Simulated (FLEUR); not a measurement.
# A self-consistent single point of Zn2P2Ca (P-3m1, 5 atoms in the cell) with FLEUR

Method of the run: LDA (Vosko-Wilk-Nusair), all-electron FLAPW (FLEUR), scalar-relativistic valence.

Input:

Input of the input generator:

```
Ca(ZnP)2 crystal
&input film=f /
7.6307145489 -0.0000001062 0.0000000000
-3.8153571825 6.6083927015 0.0000000000
0.0000000000 0.0000000000 12.9181677879
1.0
1.0 1.0 1.0

5
30 0.3333333333 0.6666666667 0.6318000000
30 0.6666666667 0.3333333333 0.3682000000
15 0.3333333333 0.6666666667 0.2606000000
15 0.6666666667 0.3333333333 0.7394000000
20 0.0000000000 -0.0000000000 -0.0000000000

&comp jspins=1 /
&exco xctyp='vwn' /
&kpt div1=5 div2=5 div3=3 /
&end /
```

```xml
<?xml version="1.0" encoding="UTF-8" standalone="no"?>
<fleurInput fleurInputVersion="0.39">
   <comment>
      Ca(ZnP)2 crystal                                                                                    
   </comment>
   <calculationSetup>
      <cutoffs Kmax="3.9" Gmax="15.6" GmaxXC="15.6" numbands="0"/>
      <scfLoop itmax="80" minDistance="0.00001" maxIterBroyd="40" imix="Anderson" alpha="0.05" precondParam="0.0" spinf="2.0"/>
      <coreElectrons ctail="T" frcor="F" kcrel="0" coretail_lmax="0"/>
      <xcFunctional name="vwn" relativisticCorrections="F"/>
      <magnetism jspins="1"/>
      <soc l_soc="F" theta="0.0" phi="0.0" spav="F"/>
      <expertModes spex="0" secvar="F"/>
      <geometryOptimization l_f="T" forcealpha="1.0" forcemix="BFGS" epsdisp="0.00001" epsforce="0.00001"/>
      <ldaU l_linMix="F" mixParam="0.05" spinf="1.0"/>
   </calculationSetup>
   <cell>
      <bzIntegration valenceElectrons="44.0" mode="gauss" fermiSmearingEnergy="0.00367493">
         <kPointListSelection listName="default-1"/>
         <!-- k-points included here -->
         <xi:include xmlns:xi="http://www.w3.org/2001/XInclude" href="kpts.xml"> </xi:include>
      </bzIntegration>
      <!-- symmetry operations included here -->
      <xi:include xmlns:xi="http://www.w3.org/2001/XInclude" href="sym.xml"> </xi:include>
      <bulkLattice scale="1.0">
         <bravaisMatrix>
            <row-1>    7.6307145489000003    -0.0000001062000000     0.0000000000000000</row-1>
            <row-2>   -3.8153571825000001     6.6083927014999997     0.0000000000000000</row-2>
            <row-3>    0.0000000000000000     0.0000000000000000    12.9181677878999999</row-3>
         </bravaisMatrix>
      </bulkLattice>
   </cell>
   <atomSpecies>
      <species name="Zinc (Zn)" element="Zn" atomicNumber="30">
         <mtSphere radius="2.62" gridPoints="903" logIncrement="0.014"/>
         <atomicCutoffs lmax="10" lnonsphr="8"/>
         <electronConfig flipSpins="F">
            <coreConfig>(1s1/2) (2s1/2) (2p1/2) (2p3/2) (3s1/2) (3p1/2) (3p3/2)</coreConfig>
            <valenceConfig>(4s1/2) (3d3/2) (3d5/2)</valenceConfig>
         </electronConfig>
         <energyParameters s="4" p="4" d="3" f="4"/>
         <lo type="HELO" l="2" n="4" eDeriv="0"/>
      </species>
      <species name="Phosphorous (P)" element="P" atomicNumber="15">
         <mtSphere radius="1.70" gridPoints="589" logIncrement="0.019"/>
         <atomicCutoffs lmax="6" lnonsphr="4"/>
         <electronConfig flipSpins="F">
            <coreConfig>(1s1/2) (2s1/2) (2p1/2) (2p3/2)</coreConfig>
            <valenceConfig>(3s1/2) (3p1/2) (3p3/2)</valenceConfig>
            <stateOccupation state="(3p1/2)" spinUp="0.5" spinDown="0.5"/>
            <stateOccupation state="(3p3/2)" spinUp="1.0" spinDown="1.0"/>
         </electronConfig>
         <energyParameters s="3" p="3" d="3" f="4"/>
      </species>
      <species name="Calcium (Ca)" element="Ca" atomicNumber="20">
         <mtSphere radius="2.68" gridPoints="925" logIncrement="0.013"/>
         <atomicCutoffs lmax="10" lnonsphr="8"/>
         <electronConfig flipSpins="F">
            <coreConfig>(1s1/2) (2s1/2) (2p1/2) (2p3/2)</coreConfig>
            <valenceConfig>(3s1/2) (3p1/2) (3p3/2) (4s1/2)</valenceConfig>
         </electronConfig>
         <energyParameters s="4" p="4" d="3" f="4"/>
         <lo type="SCLO" l="0" n="3" eDeriv="0"/>
         <lo type="SCLO" l="1" n="3" eDeriv="0"/>
      </species>
   </atomSpecies>
   <atomGroups>
      <atomGroup species="Zinc (Zn)">
         <relPos label="                   1">1.000/3.000 -1.000/3.000 -.3682000000</relPos>
         <relPos label="                   2">-1.000/3.000 1.000/3.000 .3682000000</relPos>
         <force calculate="T" relaxXYZ="TTT"/>
      </atomGroup>
      <atomGroup species="Phosphorous (P)">
         <relPos label="                   3">1.000/3.000 -1.000/3.000 .2606000000</relPos>
         <relPos label="                   4">-1.000/3.000 1.000/3.000 -.2606000000</relPos>
         <force calculate="T" relaxXYZ="TTT"/>
      </atomGroup>
      <atomGroup species="Calcium (Ca)">
         <relPos label="                   5">.0000000000 .0000000000 .0000000000</relPos>
         <force calculate="T" relaxXYZ="TTT"/>
      </atomGroup>
   </atomGroups>
   <output dos="F" band="F" slice="F">
      <checks vchk="F" cdinf="F"/>
      <bandDOS minEnergy="-.5*Htr" maxEnergy="0.5*Htr" sigma="0.015" storeEVData="T"/>
      <vacuumDOS vacdos="F" integ="F" star="F" nstars="0" locx1="0.0" locy1="0.0" locx2="0.0" locy2="0.0" nstm="0" tworkf="0.0"/>
      <unfoldingBand unfoldBand="F" supercellX="1" supercellY="1" supercellZ="1"/>
      <plotting iplot="0" polar="F">
         <plot TwoD="T" vec1="  1.0  0.0  0.0" vec2="  0.0  1.0  0.0" vec3="  0.0  0.0  1.0" zero="  0.0  0.0  0.0" file="plot"/>
      </plotting>
      <chargeDensitySlicing numkpt="0" minEigenval="0.0" maxEigenval="0.0" nnne="0" pallst="F"/>
      <specialOutput eonly="F"/>
      <magneticCircularDichroism mcd="F" energyLo="-10.0" energyUp="0.0"/>
   </output>
  <!-- We include the file relax.xml here to enable relaxations (see documentation) -->
  <xi:include xmlns:xi="http://www.w3.org/2001/XInclude" href="relax.xml"> <xi:fallback/> </xi:include>
</fleurInput>
```

Output, abridged:

```
      Welcome to FLEUR        (www.flapw.de)
      MaX-Release 8.1          (www.max-centre.eu)

 ========== k-point set info ==========
 Selected k-point list: default-1
 k-point list type: mesh
 5 x 5 x 3
 Number of k points: 12

 ------------Calculation Setup---------------------------
           1           2           3           4           6          12
 Number of basis functions:          715
 Iteration:     1   Distance:       9.89202305 me/bohr^3
 Iteration:     2   Distance:       8.32048434 me/bohr^3
 Iteration:     3   Distance:       5.02767090 me/bohr^3
 Iteration:     4   Distance:       3.16313517 me/bohr^3
 Iteration:     5   Distance:       2.19560701 me/bohr^3
 Iteration:     6   Distance:       0.60556573 me/bohr^3
   [... 7 lines left out ...]
 Iteration:    14   Distance:       0.00050479 me/bohr^3
 Iteration:    15   Distance:       0.00010343 me/bohr^3
 Iteration:    16   Distance:       0.00002302 me/bohr^3
 Iteration:    17   Distance:       0.00001360 me/bohr^3
 Iteration:    18   Distance:       0.00000136 me/bohr^3
 Reset of history
 Run finished successfully
 Stop message:
   Structural relaxation: new displacements generated

[file out, last iteration]
             iter=     19
          p o t e n t i a l   g e n e r a t o r
[...]
          integral of pseudo charge density inside the slab=        0.000000   0.000000
     coulomb potential in the interstitial region:
          density-coulomb potential integrals
          total density-coulomb potenti    -7556.3380472977
          density-effective potential integrals for spin  1
          total density-effective poten   -7.8430684515E+03
          charge density-energy density integrals
          total charge density-energy d   -2.1666571522E+02
 Updated energy parameters for spin:           1
  Atom    1 4s branch from -4.38 to  0.77 htr. ; e_l =  0.0580
  Atom    1 4p branch from -2.71 to  1.29 htr. ; e_l =  0.2349
  Atom    1 3d branch from -9.99 to -0.01 htr. ; e_l = -0.0361
  Atom    1 4f branch from -9.99 to  2.81 htr. ; e_l =  0.5788
  Atom    1-4d branch from  1.76 to  1.76 htr. ; e_l(l  1.7560
  Atom    2 3s branch from -5.90 to  2.04 htr. ; e_l = -0.3830
  Atom    2 3p branch from -4.10 to  2.55 htr. ; e_l = -0.2049
  Atom    2 3d branch from -9.99 to  2.76 htr. ; e_l = -0.0182
  Atom    2 4f branch from -9.99 to  6.22 htr. ; e_l =  0.1453
  Atom    3 4s branch from -1.23 to  1.83 htr. ; e_l =  0.2221
  Atom    3 4p branch from -0.51 to  2.25 htr. ; e_l =  0.3287
  Atom    3 3d branch from -9.99 to  0.60 htr. ; e_l =  0.3326
  Atom    3 4f branch from -9.99 to  2.49 htr. ; e_l =  0.5917
  Atom    3 3s branch from-14.71 to -1.23 htr. ; e_l(l -1.2593
  Atom    3 3p branch from-11.82 to -0.51 htr. ; e_l(l -0.5714
[...]
 fermi energy and band-weighting factors:
at   0.60000  -0.20000  -0.33333   k-weight:    0.160000
   34 eigenvalues :
   -1.259299   -0.573372   -0.572284   -0.571628   -0.156268   -0.147585   -0.049229   -0.048635
   -0.048139   -0.045676   -0.045061   -0.041620   -0.041319   -0.035712   -0.028670   -0.028446
    0.024944    0.040066    0.090496    0.127323    0.144661    0.162507    0.292382    0.311189
   [... lines left out ...]
          first approx. to ef    (T=0)  :   0.225392 htr   (energy of the highest occ. eigenvalue)
          total moment                 =     0.00000
 Direct bandgap for spin            1 :    3.0476988013384554E-002  Htr
   [... lines left out ...]
          zc=   110.000000     qfix=    1.000000
     t o t a l  e n e r g y
          sum of eigenvalues =             -2823.9080423619
          density-coulomb potential int    -7556.3380472977
          density-effective potential i    -7843.0684514590
          charge density-ex.-corr.energ     -216.6657152202
          el.-nucl. inter. diff. m.t.       4326.3749422759
          Madelung term for atom type:       -13.2316725428
          el.-nucl. inter. diff. m.t.        795.4195966877
          Madelung term for atom type:       -25.4826709865
          el.-nucl. inter. diff. m.t.        804.1795721953
          Madelung term for atom type:        -7.5128485422
 ---->    total energy=                    -4947.8756330024 htr
 ---->    (input%tkb*entropy) TS=              0.0000000000 htr
 ---->    free energy=                     -4947.8756330024 htr
      extrapolation for T->0
 ---->    total electron energy=           -4947.8756330024 htr
 ***** TOTAL FORCES ON ATOMS *****
 TOTAL FORCE FOR ATOM TYPE=  1  X=  3.815   Y= -2.203   Z= -4.756
                       FX_TOT= 0.000000 FY_TOT= 0.000000 FZ_TOT= 0.000296
 TOTAL FORCE FOR ATOM TYPE=  2  X=  3.815   Y= -2.203   Z=  3.366
                       FX_TOT= 0.000000 FY_TOT= 0.000000 FZ_TOT= 0.004523
 TOTAL FORCE FOR ATOM TYPE=  3  X=  0.000   Y=  0.000   Z=  0.000
                       FX_TOT= 0.000000 FY_TOT= 0.000000 FZ_TOT= 0.000000
```

The run converged in 18 iterations. FLEUR gives forces in its relaxation mode, with a further iteration, so its stop message speaks of a relaxation.

The starting cell comes from a database of published, mostly measured structures (it also holds non-ambient and calculated ones), without a prior relaxation at this level. Values depend on the basis (sphere radii, cutoffs, local orbitals), which need not be converged.

Cost on one core of a shared machine: roughly 2 min.
